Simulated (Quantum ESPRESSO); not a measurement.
Output of a Quantum ESPRESSO run (abridged):

```
     Message from routine setup:
     using ibrav=0 with symmetry is DISCOURAGED, use correct ibrav instead
     G-vector sticks info
     --------------------
     sticks:   dense  smooth     PW     G-vecs:    dense   smooth      PW
     Sum        5001    2511    777               187939    66447   11419

     bravais-lattice index     =            0
     lattice parameter (alat)  =      14.0263  a.u.
     unit-cell volume          =    1943.8132 (a.u.)^3
     number of atoms/cell      =           20
     number of atomic types    =            4
     number of electrons       =       176.00
     number of Kohn-Sham states=          106
     kinetic-energy cutoff     =      40.0000  Ry
     charge density cutoff     =     320.0000  Ry
     scf convergence threshold =      1.0E-10
     mixing beta               =       0.3000
     number of iterations used =            8  plain     mixing
     Exchange-correlation= SLA  PW   PSX  PSC
                           (   1   4  10   8   0   0   0)

     crystal axes: (cart. coord. in units of alat)
               a(1) = (  -0.490676   0.505877   0.709454 )
               a(2) = (   0.490676  -0.505877   0.709454 )
               a(3) = (   0.490676   0.505877  -0.709454 )

     reciprocal axes: (cart. coord. in units 2 pi/alat)
               b(1) = (  0.000000  0.988382  0.704767 )
               b(2) = (  1.019002  0.000000  0.704767 )
               b(3) = (  1.019002  0.988382  0.000000 )

     ./ta_pbesol_v1.uspp.F.UPF
     Pseudo is Ultrasoft + core correction, Zval = 13.0
     Using radial grid of  921 points,  7 beta functions with:
     Q(r) pseudized with  6 coefficients,  rinner =    1.300   1.300   1.300
                                                       1.300   1.300   1.300
                                                       1.300

     ./ag_pbesol_v1.4.uspp.F.UPF
     Pseudo is Ultrasoft + core correction, Zval = 19.0
   [... lines left out ...]
        14        O      tau(  14) = (   0.3068884   0.4383932   0.1809676  )
        15        O      tau(  15) = (  -0.1837876   0.4383932   0.5284866  )
        16        O      tau(  16) = (   0.6744636   0.0674840   0.1809676  )
        17        O      tau(  17) = (   0.1837876  -0.0674840   0.8904218  )
        18        O      tau(  18) = (   0.3068884   0.5733613  -0.1809676  )
        19        O      tau(  19) = (   0.3068884   0.0674840   0.1809676  )
        20        O      tau(  20) = (   0.1837876   0.4383932   0.5284866  )

     number of k points=    18  Marzari-Vanderbilt smearing, width (Ry)=  0.0100
                       cart. coord. in units 2pi/alat
        k(    1) = (   0.0000000   0.0000000   0.0000000), wk =   0.0312500
        k(    2) = (   0.2547506   0.2470955   0.0000000), wk =   0.1250000
        k(    3) = (  -0.5095012  -0.4941910   0.0000000), wk =   0.0625000
   [... 15 lines left out ...]

     Dense  grid:   187939 G-vectors     FFT dimensions: (  80,  80,  80)

     Smooth grid:    66447 G-vectors     FFT dimensions: (  60,  60,  60)

     Initial potential from superposition of free atoms

     starting charge     174.7972, renormalised to     176.0000

     negative rho (up, down):  3.173E-01 0.000E+00
     Self-consistent Calculation

     iteration #  1     ecut=    40.00 Ry     beta= 0.30
     Davidson diagonalization with overlap
     ethr =  1.00E-02,  avg # of iterations =  2.0

     negative rho (up, down):  3.176E-01 0.000E+00

     total energy              =   -1641.95030350 Ry
     estimated scf accuracy    <      10.68381886 Ry

     iteration #  2     ecut=    40.00 Ry     beta= 0.30
     Davidson diagonalization with overlap
     ethr =  6.07E-03,  avg # of iterations =  2.0

     negative rho (up, down):  3.201E-01 0.000E+00

     total energy              =   -1643.88642363 Ry
     estimated scf accuracy    <       2.22141922 Ry

     iteration #  3     ecut=    40.00 Ry     beta= 0.30
     Davidson diagonalization with overlap
     ethr =  1.26E-03,  avg # of iterations =  2.0

     negative rho (up, down):  3.212E-01 0.000E+00

     total energy              =   -1644.21512985 Ry
     estimated scf accuracy    <       1.09692297 Ry

   [... 12 blocks of this kind left out ...]

     iteration # 16     ecut=    40.00 Ry     beta= 0.30
     Davidson diagonalization with overlap
     ethr =  5.99E-13,  avg # of iterations =  2.9

     negative rho (up, down):  3.276E-01 0.000E+00

     total energy              =   -1644.34370850 Ry
     estimated scf accuracy    <          3.1E-10 Ry

     iteration # 17     ecut=    40.00 Ry     beta= 0.30
     Davidson diagonalization with overlap
     ethr =  1.76E-13,  avg # of iterations =  2.1

     negative rho (up, down):  3.276E-01 0.000E+00
     End of self-consistent calculation

          k = 0.0000 0.0000 0.0000 (  8295 PWs)   bands (ev):

   -85.1023 -85.1022 -68.4793 -68.4782 -61.4369 -61.4355 -48.9623 -48.9557
   -48.3873 -48.3861 -48.3599 -48.3594 -32.7332 -32.6864 -32.6805 -32.6804
   -32.6762 -32.6273 -28.0708 -28.0054 -27.9996 -27.9850 -27.9850 -27.9343
   -11.8263 -11.2983 -11.1920 -11.1478 -10.9470 -10.8883 -10.5950 -10.1755
    -9.9810  -9.8997  -9.8891  -9.8643  -9.8151  -9.8102  -0.3115  -0.1083
     0.1522   0.2311   0.2516   0.2958   0.6219   0.7153   1.0286   1.0380
     1.0804   1.6788   2.0906   2.7055   2.7302   2.7818   2.8715   2.8982
     2.9305   3.3343   3.3509   3.3730   3.4614   3.4808   3.6343   3.6913
     3.7495   3.8678   4.0354   4.2003   4.2242   4.2761   4.3786   4.4701
     4.4724   4.5910   4.6076   4.6102   4.7200   4.8064   4.8201   4.8548
     4.9345   5.1138   5.1463   5.2727   5.3722   5.3939   5.4687   6.2462
     6.2500   6.3422   8.6980   8.7147   8.7617   9.1319   9.2060   9.7656
     9.8971   9.9893  10.4697  11.3539  11.6316  11.7632  11.8806  13.4720
    13.5222  13.9671

          k = 0.2548 0.2471 0.0000 (  8305 PWs)   bands (ev):

   -85.1023 -85.1022 -68.4791 -68.4784 -61.4367 -61.4357 -48.9615 -48.9567
   -48.3871 -48.3864 -48.3597 -48.3594 -32.7188 -32.6853 -32.6812 -32.6792
   -32.6774 -32.6424 -28.0526 -28.0050 -28.0007 -27.9883 -27.9840 -27.9517
   -11.6621 -11.2004 -11.1430 -11.0097 -10.8746 -10.7865 -10.5205 -10.3007
   -10.2201 -10.0671 -10.0573 -10.0290  -9.8482  -9.8447   0.1630   0.1895
     0.2475   0.2866   0.6967   0.7282   0.8624   1.0336   1.2617   1.2752
     1.3333   1.6998   2.1156   2.1854   2.3703   2.5203   2.6199   2.6403
     2.7478   2.7496   2.9212   3.0180   3.0267   3.1832   3.1907   3.4014
     3.5952   3.7096   3.7528   3.9870   4.0812   4.1835   4.3034   4.4405
     4.4650   4.4654   4.7302   4.8594   4.8978   5.0108   5.0141   5.1494
     5.2458   5.2593   5.3388   5.3704   5.4649   5.5263   5.5332   6.1751
     6.2355   6.4485   8.9547   8.9922   9.0005   9.1691   9.4314   9.7174
    10.1085  10.2346  10.7532  11.3363  11.4355  11.5662  11.9736  13.5576
    13.5947  13.7768
   [... lines left out ...]
     the Fermi energy is     6.2342 ev
!    total energy              =   -1644.34370850 Ry
   [... lines left out ...]
     atom    9 type  4   force =     0.00000000    0.00000000    0.02326652
     atom   10 type  4   force =     0.00000000    0.00000000   -0.02326652
     atom   11 type  4   force =     0.00000000   -0.00000000   -0.00734820
     atom   12 type  4   force =     0.00000000    0.00000000    0.00734820
     atom   13 type  4   force =    -0.00071379    0.01759661   -0.01599764
     atom   14 type  4   force =     0.00071379   -0.01759661    0.01599764
     atom   15 type  4   force =     0.00071379   -0.01759661   -0.01599764
     atom   16 type  4   force =    -0.00071379    0.01759661    0.01599764
     atom   17 type  4   force =    -0.00071379   -0.01759661    0.01599764
     atom   18 type  4   force =     0.00071379    0.01759661   -0.01599764
     atom   19 type  4   force =     0.00071379    0.01759661    0.01599764
     atom   20 type  4   force =    -0.00071379   -0.01759661   -0.01599764

     Total force =     0.083975     Total SCF correction =     0.000005

     negative rho (up, down):  3.276E-01 0.000E+00
          total   stress  (Ry/bohr**3)                   (kbar)     P=      -76.11
  -0.00057385   0.00000000   0.00000000          -84.42        0.00        0.00
   0.00000000  -0.00050170   0.00000000            0.00      -73.80        0.00
   0.00000000   0.00000000  -0.00047654            0.00        0.00      -70.10

   JOB DONE.
```

**Question.** Write an input that gives this output.

**Answer.** Other spellings and defaults could give the same log, and not every line can be read from it. The input that was run (DFT, PBEsol, plane waves, GBRV 1.5 ultrasoft (PBESOL) pseudopotentials):

```fortran
&control
    calculation = 'scf'
    prefix = 'scf'
    outdir = './tmp'
    pseudo_dir = './'
    tprnfor = .true.
    tstress = .true.
/
&system
    ibrav = 0
    nat = 20
    ntyp = 4
    ecutwfc = 40
    ecutrho = 320
    occupations = 'smearing'
    smearing = 'cold'
    degauss = 0.0099958
/
&electrons
    conv_thr = 1.0d-10
    mixing_beta = 0.3
/
ATOMIC_SPECIES
Ta   180.9479  ta_pbesol_v1.uspp.F.UPF
Ag   107.8682  ag_pbesol_v1.4.uspp.F.UPF
W    183.8400  w_pbesol_v1.2.uspp.F.UPF
O     15.9990  o_pbesol_v1.2.uspp.F.UPF
ATOMIC_POSITIONS angstrom
Ta    0.00000000    0.00000000    5.26585500
Ta    3.64199500    0.00000000    0.00000000
Ag    1.82099750    1.87741250   -2.63292750
Ag    1.82099750   -1.87741250    2.63292750
W     1.82099750    1.87741250    2.63292750
W    -1.82099750    1.87741250    2.63292750
O     3.64199500   -1.87741250    3.45966673
O     0.00000000    5.63223750    1.80618827
O     0.00000000    1.87741250    2.02114047
O     3.64199500    1.87741250    3.24471453
O     0.00000000    1.87741250    5.96947855
O     3.64199500    1.87741250   -0.70362355
O     1.36414565    0.50089366    3.92264071
O     2.27784935    3.25393134    1.34321429
O    -1.36414565    3.25393134    3.92264071
O     5.00614065    0.50089366    1.34321429
O     1.36414565   -0.50089366    6.60906929
O     2.27784935    4.25571865   -1.34321429
O     2.27784935    0.50089366    1.34321429
O     1.36414565    3.25393134    3.92264071
K_POINTS automatic
4 4 4  0 0 0
CELL_PARAMETERS bohr
  -6.88237310     7.09559090     9.95102376
   6.88237310    -7.09559090     9.95102376
   6.88237310     7.09559090    -9.95102376
```

The starting cell comes from a database of computed structures (which also holds hypothetical and non-ambient phases and stackings), without a prior relaxation at this level. Spin polarisation is off. With a pressure of about -8 GPa the cell is away from its equilibrium volume at this level.
